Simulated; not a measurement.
SrHfN₂ (R-3m, No. 166; start mp-9383) was calculated with HSE06 form with 10 % exact exchange (plane waves, PAW).

Run with plane-wave cutoff 460 eV, 8×8×8 k mesh, Fermi–Dirac smearing 0.01 eV, scalar-relativistic PAW data made under PBE.

Cell (relaxed with PBEsol):

```cif
data_Hf3N6Sr3
_chemical_formula_sum 'Sr3 Hf3 N6'
_space_group_name_H-M_alt 'R-3m :H'
_space_group_IT_number 166
_space_group_name_Hall '-R 3 2"'
_cell_length_a 3.31964
_cell_length_b 3.31964
_cell_length_c 17.58263
_cell_angle_alpha 90.000
_cell_angle_beta 90.000
_cell_angle_gamma 120.000
loop_
_atom_site_label
_atom_site_type_symbol
_atom_site_symmetry_multiplicity
_atom_site_Wyckoff_symbol
_atom_site_fract_x
_atom_site_fract_y
_atom_site_fract_z
_atom_site_occupancy
Sr1 Sr 3 a 0.00000 0.00000 0.00000 1
Hf1 Hf 3 b 0.00000 0.00000 0.50000 1
N1 N 6 c 0.00000 0.00000 0.23313 1
```
(The calculation used a cell of 4 atoms; values per cell refer to that cell.)

What does this level give for the band gap, smallest direct gap on the k points sampled and Γ–Γ gap?


- band gap: 0.59 eV (on the SCF k mesh)
- smallest direct gap on the k points sampled: 1.19 eV
- Γ–Γ gap: 2.87 eV

Note: cell and atoms aren't relaxed at this level (largest force 0.08 eV/Å, pressure 4.7 GPa).

Spin–orbit coupling is not included.

Static lattice: no zero-point or thermal effects.

Computing time: roughly 7 core-minutes.

A start named mp-… is a Materials Project structure, which can be a computed phase never made.
